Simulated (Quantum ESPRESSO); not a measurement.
Output of a Quantum ESPRESSO run (abridged):

```
     Message from routine setup:
     using ibrav=0 with symmetry is DISCOURAGED, use correct ibrav instead
     G-vector sticks info
     --------------------
     sticks:   dense  smooth     PW     G-vecs:    dense   smooth      PW
     Sum         889     725    221                43007    30923    5159

     bravais-lattice index     =            0
     lattice parameter (alat)  =       6.7464  a.u.
     unit-cell volume          =     646.3572 (a.u.)^3
     number of atoms/cell      =            6
     number of atomic types    =            3
     number of electrons       =        68.00
     number of Kohn-Sham states=           41
     kinetic-energy cutoff     =      50.0000  Ry
     charge density cutoff     =     250.0000  Ry
     scf convergence threshold =      1.0E-10
     mixing beta               =       0.3000
     number of iterations used =            8  plain     mixing
     Exchange-correlation= SLA  PZ   NOGX NOGC
                           (   1   1   0   0   0   0   0)

     crystal axes: (cart. coord. in units of alat)
               a(1) = (   1.000000   0.000000   0.000000 )
               a(2) = (   0.000000   1.000000   0.000000 )
               a(3) = (   0.000000   0.000000   2.104987 )

     reciprocal axes: (cart. coord. in units 2 pi/alat)
               b(1) = (  1.000000  0.000000  0.000000 )
               b(2) = (  0.000000  1.000000  0.000000 )
               b(3) = (  0.000000  0.000000  0.475062 )

     ./ca_lda_v1.uspp.F.UPF
     Pseudo is Ultrasoft + core correction, Zval = 10.0
     Using radial grid of  845 points,  6 beta functions with:
     Q(r) pseudized with  8 coefficients,  rinner =    1.500   1.500   1.500
                                                       1.500   1.500

     ./ga_lda_v1.4.uspp.F.UPF
     Pseudo is Ultrasoft + core correction, Zval = 19.0
     Using radial grid of  871 points,  6 beta functions with:
   [... lines left out ...]
         6        N      tau(   6) = (   0.5000000   0.0000000   0.6886676  )

   Crystallographic axes

     site n.     atom                  positions (cryst. coord.)
         1        Ca     tau(   1) = (  0.5000000  0.0000000  0.6492100  )
         2        Ca     tau(   2) = (  0.0000000  0.5000000  0.3507900  )
         3        Ga     tau(   3) = (  0.0000000  0.5000000  0.9186900  )
         4        Ga     tau(   4) = (  0.5000000  0.0000000  0.0813100  )
         5        N      tau(   5) = (  0.0000000  0.5000000  0.6728400  )
         6        N      tau(   6) = (  0.5000000  0.0000000  0.3271600  )

     number of k points=    45  Gaussian smearing, width (Ry)=  0.0100
                       cart. coord. in units 2pi/alat
        k(    1) = (   0.0000000   0.0000000   0.0000000), wk =   0.0078125
        k(    2) = (   0.0000000   0.0000000   0.1187656), wk =   0.0156250
        k(    3) = (   0.0000000   0.0000000  -0.2375312), wk =   0.0078125
   [... 42 lines left out ...]

     Dense  grid:    43007 G-vectors     FFT dimensions: (  36,  36,  72)

     Smooth grid:    30923 G-vectors     FFT dimensions: (  32,  32,  64)

     Initial potential from superposition of free atoms

     starting charge      65.9905, renormalised to      68.0000
     Self-consistent Calculation

     iteration #  1     ecut=    50.00 Ry     beta= 0.30
     Davidson diagonalization with overlap

---- Real-time Memory Report at c_bands before calling an iterative solver
           182 MiB given to the printing process from OS
           149 MiB allocation reported by mallinfo(arena+hblkhd)
------------------
     ethr =  1.00E-02,  avg # of iterations =  2.6

     total energy              =   -1019.56348851 Ry
     estimated scf accuracy    <       4.85648005 Ry

     iteration #  2     ecut=    50.00 Ry     beta= 0.30
     Davidson diagonalization with overlap

---- Real-time Memory Report at c_bands before calling an iterative solver
           327 MiB given to the printing process from OS
           187 MiB allocation reported by mallinfo(arena+hblkhd)
------------------
     ethr =  7.14E-03,  avg # of iterations =  2.0

     total energy              =   -1020.26496356 Ry
     estimated scf accuracy    <       0.73743568 Ry

     iteration #  3     ecut=    50.00 Ry     beta= 0.30
   [... lines left out ...]
------------------
     ethr =  1.08E-03,  avg # of iterations =  2.2

     total energy              =   -1020.43128995 Ry
     estimated scf accuracy    <       0.24216450 Ry

   [... 9 blocks of this kind left out ...]

     iteration # 13     ecut=    50.00 Ry     beta= 0.30
     Davidson diagonalization with overlap

---- Real-time Memory Report at c_bands before calling an iterative solver
           340 MiB given to the printing process from OS
           195 MiB allocation reported by mallinfo(arena+hblkhd)
------------------
     ethr =  1.67E-12,  avg # of iterations =  3.1

     total energy              =   -1020.44599041 Ry
     estimated scf accuracy    <          4.1E-10 Ry

     iteration # 14     ecut=    50.00 Ry     beta= 0.30
     Davidson diagonalization with overlap

---- Real-time Memory Report at c_bands before calling an iterative solver
           340 MiB given to the printing process from OS
           195 MiB allocation reported by mallinfo(arena+hblkhd)
------------------
     ethr =  5.96E-13,  avg # of iterations =  2.0
     End of self-consistent calculation

          k = 0.0000 0.0000 0.0000 (  3863 PWs)   bands (ev):

   -84.2515 -84.2515 -84.2479 -84.2479 -84.1347 -84.1333 -29.5166 -29.4458
   -11.0687 -10.8196 -10.7462 -10.7462 -10.6048 -10.6048  -5.5844  -5.5692
    -5.2300  -5.2159  -5.0487  -5.0487  -4.9900  -4.9590  -4.9590  -4.9104
    -3.4060  -2.9891   1.1816   5.2773   6.8432   8.3907   8.3907   8.7086
     8.7086  11.4627  11.6315  11.6315  12.1280  12.9039  13.0317  13.9699
    15.0888

     occupation numbers
     1.0000   1.0000   1.0000   1.0000   1.0000   1.0000   1.0000   1.0000
     1.0000   1.0000   1.0000   1.0000   1.0000   1.0000   1.0000   1.0000
     1.0000   1.0000   1.0000   1.0000   1.0000   1.0000   1.0000   1.0000
     1.0000   1.0000   1.0000   1.0000   1.0000   1.0000   1.0000   1.0000
     1.0000   0.0000   0.0000   0.0000   0.0000   0.0000   0.0000   0.0000
     0.0000

          k = 0.0000 0.0000 0.1188 (  3872 PWs)   bands (ev):

   -84.2515 -84.2515 -84.2479 -84.2479 -84.1347 -84.1334 -29.5165 -29.4458
   -11.0663 -10.8239 -10.7463 -10.7463 -10.6047 -10.6047  -5.5960  -5.5433
    -5.2300  -5.2159  -5.0487  -5.0487  -4.9900  -4.9589  -4.9589  -4.9104
    -3.3525  -3.0536   1.1184   5.2235   7.2441   8.3896   8.3896   8.6749
     8.6749  11.4559  11.4972  11.8626  11.8626  12.8121  12.9254  14.3497
    14.3574

     occupation numbers
     1.0000   1.0000   1.0000   1.0000   1.0000   1.0000   1.0000   1.0000
     1.0000   1.0000   1.0000   1.0000   1.0000   1.0000   1.0000   1.0000
     1.0000   1.0000   1.0000   1.0000   1.0000   1.0000   1.0000   1.0000
     1.0000   1.0000   1.0000   1.0000   1.0000   1.0000   1.0000   1.0000
     1.0000   0.0000   0.0000   0.0000   0.0000   0.0000   0.0000   0.0000
     0.0000

   [... 43 blocks of this kind left out ...]

     the Fermi energy is     9.4602 ev

!    total energy              =   -1020.44599041 Ry
     estimated scf accuracy    <          5.8E-11 Ry
     smearing contrib. (-TS)   =      -0.00052031 Ry
     internal energy E=F+TS    =   -1020.44547010 Ry

     The total energy is F=E-TS. E is the sum of the following terms:
     one-electron contribution =    -847.65275758 Ry
     hartree contribution      =     450.77926515 Ry
     xc contribution           =    -129.73565528 Ry
     ewald contribution        =    -493.83632240 Ry

     convergence has been achieved in  14 iterations

     Forces acting on atoms (cartesian axes, Ry/au):

     atom    1 type  1   force =     0.00000000    0.00000000   -0.00469401
     atom    2 type  1   force =     0.00000000    0.00000000    0.00469401
     atom    3 type  2   force =     0.00000000    0.00000000   -0.00603478
     atom    4 type  2   force =     0.00000000    0.00000000    0.00603478
     atom    5 type  3   force =     0.00000000    0.00000000   -0.00116026
     atom    6 type  3   force =     0.00000000    0.00000000    0.00116026

     Total force =     0.010936     Total SCF correction =     0.000048

          total   stress  (Ry/bohr**3)                   (kbar)     P=      -55.14
  -0.00036013   0.00000000   0.00000000          -52.98        0.00        0.00
   0.00000000  -0.00036013   0.00000000            0.00      -52.98        0.00
   0.00000000   0.00000000  -0.00040432            0.00        0.00      -59.48

   JOB DONE.
```

### Question
Write an input that gives this output.

### Answer
Other spellings and defaults could give the same log, and not every line can be read from it. The input that was run (DFT, LDA (PZ), plane waves, GBRV 1.5 ultrasoft (LDA) pseudopotentials):

```fortran
&control
 calculation = 'scf'
 prefix = 'scf'
 outdir = './tmp/'
 pseudo_dir = './'
 verbosity = 'high'
 tprnfor = .true.
 tstress = .true.
/
&system
 ibrav = 0
 nat = 6
 ntyp = 3
 ecutwfc = 50
 ecutrho = 250
 occupations = 'smearing'
 smearing = 'gauss'
 degauss = 0.0099958
/
&electrons
 conv_thr = 1.0d-10
 mixing_beta = 0.3
/
ATOMIC_SPECIES
Ca    40.0780  ca_lda_v1.uspp.F.UPF
Ga    69.7230  ga_lda_v1.4.uspp.F.UPF
N     14.0070  n_lda_v1.2.uspp.F.UPF
CELL_PARAMETERS angstrom
   3.5700600000     0.0000000000     0.0000000000
   0.0000000000     3.5700600000     0.0000000000
   0.0000000000     0.0000000000     7.5149300000
ATOMIC_POSITIONS crystal
Ca    0.5000000000    0.0000000000    0.6492100000
Ca    0.0000000000    0.5000000000    0.3507900000
Ga    0.0000000000    0.5000000000    0.9186900000
Ga    0.5000000000    0.0000000000    0.0813100000
N     0.0000000000    0.5000000000    0.6728400000
N     0.5000000000    0.0000000000    0.3271600000
K_POINTS automatic
8 8 4  0 0 0
```

The starting cell comes from a database of computed structures (which also holds hypothetical and non-ambient phases and stackings), without a prior relaxation at this level. With a pressure of about -6 GPa the cell is away from its equilibrium volume at this level. The run gives no clean gap (levels at the Fermi energy touch, overlap or are partly filled at this smearing), which alone does not show that the compound is a metal.
